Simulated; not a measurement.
The slab is beta-cristobalite SiO2(100) with geminal silanols, 2x2 cell, lowest Si atoms H-capped and held; cell 10.3 x 10.3 Å; in-plane lattice constant set by hand; about 5 Å thick over the host's atoms, 20 atoms held. All values below come from PBE-D3(BJ) (plane waves to 420 eV, PAW). Sampling: 1x1x1 k points. The slab states were run without spin polarisation. Results hold for this slab, coverage and mesh. Barriers come from a climbing-image nudged elastic band between relaxed ends, or a saddle search from its top (force threshold 0.05 eV/Å), without zero-point or thermal terms. A partial Hessian shows a single imaginary mode at the top, within the atoms moved. The ends were relaxed from one prepared geometry each.

Step: BH3 exchanges a ligand with a surface O-H group and H2 forms. Bonds to break: O(50)-H(51), B(a0)-H(a1). Bonds to form or keep: O(50)-B(a0), H(51)-H(a1).

Relaxed start, atoms near the reaction:

```
atom    x (Å)   y (Å)  z (Å)
-----  ------  ------  -----
Si(0)   0.152  10.654  5.763
Si(1)   0.112   5.500  5.739
Si(2)   5.275  10.713  5.753
Si(3)   5.268   5.560  5.700
Si(5)   0.074   8.072  3.948
Si(7)   5.230   8.130  3.937
O(12)  -0.290   9.387  4.824
O(14)  -0.304   4.243  4.794
O(15)   0.550   6.801  4.862
O(17)   4.860   9.464  4.777
O(18)   4.870   4.258  4.821
O(19)   5.720   6.857  4.853
O(26)   3.907   7.650  3.131
O(36)   1.560  10.286  6.545
H(37)   1.700   9.371  6.855
O(40)   1.496   5.091  6.584
H(41)   1.327   4.692  7.452
O(42)  -1.033   5.829  6.835
O(44)   4.084  11.155  6.746
H(45)   3.148  10.866  6.610
H(47)   6.465   9.593  7.258
O(48)   6.544   5.240  6.692
H(49)   6.410   4.533  7.341
O(50)   3.917   5.945  6.603
H(51)   2.998   5.532  6.480
B(a0)   3.805   7.315  7.494
H(a1)   2.995   8.004  6.892
H(a2)   4.931   7.781  7.472
H(a3)   3.438   6.959  8.590
```

**Question.** Is there a barrier, and what are it and the reaction energy?

**Answer.** Barrier 0.87 eV forward and 0.85 eV back, reaction energy +0.02 eV (the top comes from a saddle search started at the highest image of an unfinished band).

**Question.** How long are the bonds that change, at the top of the path?

**Answer.** 
| pair | start (Å) | top (Å) | end (Å) |
|---|---|---|---|
| O(50)-H(51) | 1.01 | 1.76 | 2.74 |
| O(50)-B(a0) | 1.64 | 1.55 | 1.37 |
| H(51)-H(a1) | 2.51 | 1.65 | 0.75 |
| B(a0)-H(a1) | 1.22 | 1.26 | 2.51 |

Here BH3 is the monomer. The cristobalite slab is an idealised model of a hydroxylated silica surface, not a relaxed bulk phase.
